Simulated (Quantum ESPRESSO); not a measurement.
Output of a Quantum ESPRESSO run (abridged):

```
     Message from routine setup:
     using ibrav=0 with symmetry is DISCOURAGED, use correct ibrav instead
     G-vector sticks info
     --------------------
     sticks:   dense  smooth     PW     G-vecs:    dense   smooth      PW
     Sum        2079    1653    553                41673    29727    5799

     bravais-lattice index     =            0
     lattice parameter (alat)  =      10.5990  a.u.
     unit-cell volume          =     624.2189 (a.u.)^3
     number of atoms/cell      =            4
     number of atomic types    =            2
     number of electrons       =        50.00
     number of Kohn-Sham states=           30
     kinetic-energy cutoff     =      50.0000  Ry
     charge density cutoff     =     250.0000  Ry
     scf convergence threshold =      1.0E-11
     mixing beta               =       0.3000
     number of iterations used =            8  plain     mixing
     Exchange-correlation= SLA  PW   PSX  PSC
                           (   1   4  10   8   0   0   0)

     crystal axes: (cart. coord. in units of alat)
               a(1) = (  -0.398267   0.398267   0.826297 )
               a(2) = (   0.398267  -0.398267   0.826297 )
               a(3) = (   0.398267   0.398267  -0.826297 )

     reciprocal axes: (cart. coord. in units 2 pi/alat)
               b(1) = (  0.000000  1.255440  0.605109 )
               b(2) = (  1.255440  0.000000  0.605109 )
               b(3) = (  1.255440  1.255440  0.000000 )

     ./cd_pbesol_v1.uspp.F.UPF
     Pseudo is Ultrasoft + core correction, Zval = 12.0
     Using radial grid of  889 points,  6 beta functions with:
     Q(r) pseudized with  6 coefficients,  rinner =    1.000   1.000   1.000
                                                       1.000   1.000

     ./ge_pbesol_v1.4.uspp.F.UPF
     Pseudo is Ultrasoft + core correction, Zval = 14.0
     Using radial grid of  873 points,  6 beta functions with:
     Q(r) pseudized with  8 coefficients,  rinner =    1.400   1.400   1.400
                                                       1.400   1.400

     atomic species   valence    mass     pseudopotential
     Cd               12.00   112.41400     Cd( 1.00)
     Ge               14.00    72.63000     Ge( 1.00)

     16 Sym. Ops., with inversion, found

   Cartesian axes

     site n.     atom                  positions (alat units)
         1        Cd     tau(   1) = (  -0.0000000   0.3982669   0.4131486  )
         2        Cd     tau(   2) = (   0.3982669  -0.0000000   0.4131486  )
         3        Cd     tau(   3) = (   0.0000000   0.0000000   0.8262971  )
         4        Ge     tau(   4) = (   0.0000000   0.0000000   0.0000000  )

     number of k points=    40  Marzari-Vanderbilt smearing, width (Ry)=  0.0037
                       cart. coord. in units 2pi/alat
        k(    1) = (   0.1793485   0.1793485   0.0864442), wk =   0.0466472
        k(    2) = (   0.3586970   0.3586970   0.0864442), wk =   0.0466472
        k(    3) = (   0.5380455   0.5380455   0.0864442), wk =   0.0466472
   [... 37 lines left out ...]

     Dense  grid:    41673 G-vectors     FFT dimensions: (  54,  54,  54)

     Smooth grid:    29727 G-vectors     FFT dimensions: (  48,  48,  48)

     Initial potential from superposition of free atoms

     starting charge      48.4991, renormalised to      50.0000

     negative rho (up, down):  6.547E-02 0.000E+00

     Self-consistent Calculation

     iteration #  1     ecut=    50.00 Ry     beta= 0.30
     Davidson diagonalization with overlap
     ethr =  1.00E-02,  avg # of iterations =  2.0

     negative rho (up, down):  6.421E-02 0.000E+00

     total energy              =    -556.56515505 Ry
     estimated scf accuracy    <       0.58468527 Ry

     iteration #  2     ecut=    50.00 Ry     beta= 0.30
     Davidson diagonalization with overlap
     ethr =  1.17E-03,  avg # of iterations =  2.0

     negative rho (up, down):  6.390E-02 0.000E+00

     total energy              =    -556.58876120 Ry
     estimated scf accuracy    <       0.07960043 Ry

     iteration #  3     ecut=    50.00 Ry     beta= 0.30
     Davidson diagonalization with overlap
     ethr =  1.59E-04,  avg # of iterations =  2.6

     negative rho (up, down):  6.432E-02 0.000E+00

     total energy              =    -556.60387098 Ry
     estimated scf accuracy    <       0.00482511 Ry

   [... 8 blocks of this kind left out ...]

     iteration # 12     ecut=    50.00 Ry     beta= 0.30
     Davidson diagonalization with overlap
     ethr =  1.64E-12,  avg # of iterations =  4.4

     negative rho (up, down):  6.492E-02 0.000E+00

     total energy              =    -556.60498281 Ry
     estimated scf accuracy    <          2.9E-11 Ry

     iteration # 13     ecut=    50.00 Ry     beta= 0.30
     Davidson diagonalization with overlap
     ethr =  1.00E-13,  avg # of iterations =  4.3

     negative rho (up, down):  6.492E-02 0.000E+00

     End of self-consistent calculation

          k = 0.1793 0.1793 0.0864 (  3731 PWs)   bands (ev):

   -14.8443 -14.8428 -14.8418 -14.8418 -14.8408   0.1264   0.6432   0.7931
     0.8274   0.9222   0.9302   1.0399   1.0641   1.1643   1.2893   1.3691
     1.4205   1.4727   1.5129   1.5396   1.7424   5.9487   8.0125   8.6150
     9.4561  10.0044  10.5759  11.7337  13.4356  13.7465

          k = 0.3587 0.3587 0.0864 (  3726 PWs)   bands (ev):

   -14.8446 -14.8420 -14.8419 -14.8418 -14.8404   0.2939   0.7585   0.9059
     0.9405   0.9750   1.0312   1.0697   1.1445   1.1756   1.2881   1.3407
     1.3922   1.3932   1.4665   1.6943   1.6975   5.4835   7.3648   8.1232
     8.8847   9.0453   9.7713  11.1289  14.7039  15.6999

   [... 38 blocks of this kind left out ...]

     the Fermi energy is     9.7111 ev

!    total energy              =    -556.60498282 Ry
     estimated scf accuracy    <          5.4E-12 Ry
     smearing contrib. (-TS)   =      -0.00001215 Ry
     internal energy E=F+TS    =    -556.60497067 Ry

     The total energy is F=E-TS. E is the sum of the following terms:
     one-electron contribution =    -188.54541176 Ry
     hartree contribution      =     142.54058645 Ry
     xc contribution           =    -174.51142761 Ry
     ewald contribution        =    -336.08871775 Ry

     convergence has been achieved in  13 iterations

     negative rho (up, down):  6.492E-02 0.000E+00

     Forces acting on atoms (cartesian axes, Ry/au):

     atom    1 type  1   force =     0.00000000    0.00000000    0.00000000
   [... zero for the other atoms too ...]

     Total force =     0.000000     Total SCF correction =     0.000000

     negative rho (up, down):  6.492E-02 0.000E+00
          total   stress  (Ry/bohr**3)                   (kbar)     P=      -60.49
  -0.00041323   0.00000000   0.00000000          -60.79        0.00        0.00
   0.00000000  -0.00041323  -0.00000000            0.00      -60.79       -0.00
   0.00000000   0.00000000  -0.00040711            0.00        0.00      -59.89

   JOB DONE.
```

Problem. Write an input that gives this output.

Solution. Other spellings and defaults could give the same log, and not every line can be read from it. The input that was run (DFT, PBEsol, plane waves, GBRV 1.5 ultrasoft (PBESOL) pseudopotentials):

```fortran
&control
   calculation = 'scf'
   prefix = 'pwscf'
   outdir = './tmp/'
   pseudo_dir = './'
   tprnfor = .true.
   tstress = .true.
/
&system
   ibrav = 0
   nat = 4
   ntyp = 2
   ecutwfc = 50
   ecutrho = 250
   occupations = 'smearing'
   smearing = 'marzari-vanderbilt'
   degauss = 0.0036749
/
&electrons
   conv_thr = 1.0e-11
   mixing_beta = 0.3
/
ATOMIC_SPECIES
Cd   112.4140  cd_pbesol_v1.uspp.F.UPF
Ge    72.6300  ge_pbesol_v1.4.uspp.F.UPF
CELL_PARAMETERS angstrom
  -2.2337750000     2.2337750000     4.6344850000
   2.2337750000    -2.2337750000     4.6344850000
   2.2337750000     2.2337750000    -4.6344850000
ATOMIC_POSITIONS crystal
Cd    0.7500000000    0.2500000000    0.5000000000
Cd    0.2500000000    0.7500000000    0.5000000000
Cd    0.5000000000    0.5000000000    0.0000000000
Ge    0.0000000000    0.0000000000    0.0000000000
K_POINTS automatic
7 7 7  1 1 1
```

The starting cell comes from a database of computed structures (which also holds hypothetical and non-ambient phases and stackings), without a prior relaxation at this level. Its lattice was rescaled by a random factor within 2.5 % of one. With a pressure of about -6 GPa the cell is away from its equilibrium volume at this level.
